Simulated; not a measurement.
Data:

Host crystal: zinc-blende GaAs, with a band gap (PBE, scalar-relativistic without spin-orbit coupling).

End structure of Li on the 1x1 (110) surface of zinc-blende GaAs (cut with top plane As + Ga), one in a 2x1 cell, started at the site 'top As':

```yaml
crystal:
  lattice:
    - [8.12558, 0.00000, 0.00000]
    - [0.00000, 5.74565, 0.00000]
    - [0.00000, 0.00000, 27.50000]
  atoms:
    - { symbol: As, position: [0.00000, 0.76212, 0.34384] }
    - { symbol: As, position: [0.50000, 0.76212, 0.34384] }
    - { symbol: Ga, position: [0.25000, 0.55290, 0.36878] }
    - { symbol: Ga, position: [0.75000, 0.55290, 0.36878] }
    - { symbol: As, position: [0.25000, 0.22684, 0.42632] }
    - { symbol: As, position: [0.75000, 0.22684, 0.42632] }
    - { symbol: Ga, position: [0.00000, 0.97491, 0.42348] }
    - { symbol: Ga, position: [0.50000, 0.97491, 0.42348] }
    - { symbol: As, position: [0.00000, 0.72703, 0.49854] }
    - { symbol: As, position: [0.50000, 0.73955, 0.50160] }
    - { symbol: Ga, position: [0.25270, 0.48006, 0.50056] }
    - { symbol: Ga, position: [0.74730, 0.48006, 0.50056] }
    - { symbol: As, position: [0.24744, 0.23195, 0.57597] }
    - { symbol: As, position: [0.75256, 0.23195, 0.57597] }
    - { symbol: Ga, position: [0.00000, 0.95487, 0.57358] }
    - { symbol: Ga, position: [0.50000, 0.97944, 0.57826] }
    - { symbol: As, position: [0.00000, 0.76110, 0.65738] }
    - { symbol: As, position: [0.50000, 0.78213, 0.65991] }
    - { symbol: Ga, position: [0.26052, 0.57685, 0.62977] }
    - { symbol: Ga, position: [0.73948, 0.57685, 0.62977] }
    - { symbol: Li, position: [0.00000, 0.24804, 0.65114] }
```

Set-up: 21 atoms, 8.6 Å thick at the start under the adsorbate (thin: gaps and levels are the slab's own); mesh 3x4x1; 0.01 eV smearing; dipole correction on; 8 atoms held, the rest relaxed; symmetry of the start imposed; spin-polarised, no spin-orbit, no U, no dispersion correction. The slab is metallic: the number of filled bands differs between k-points. The starting moment vanished. At the end the nearest neighbour of Li is a Ga at 2.72 Å. In PBE this state lies 0.07 eV over the lowest of the starts that converged ('top Ga').

A negative adsorption energy means that the adsorbate is more stable on the surface than in its reference.

### Question
What work function of the top face does PBE give?

### Answer
3.49 eV

### Question
What is the computed adsorption energy against an atom of bcc Li (PBE)?

### Answer
-0.17 eV

### Question
Predict the change of the step from the bottom to the top vacuum level, against the clean slab from PBE.

### Answer
-0.56 eV
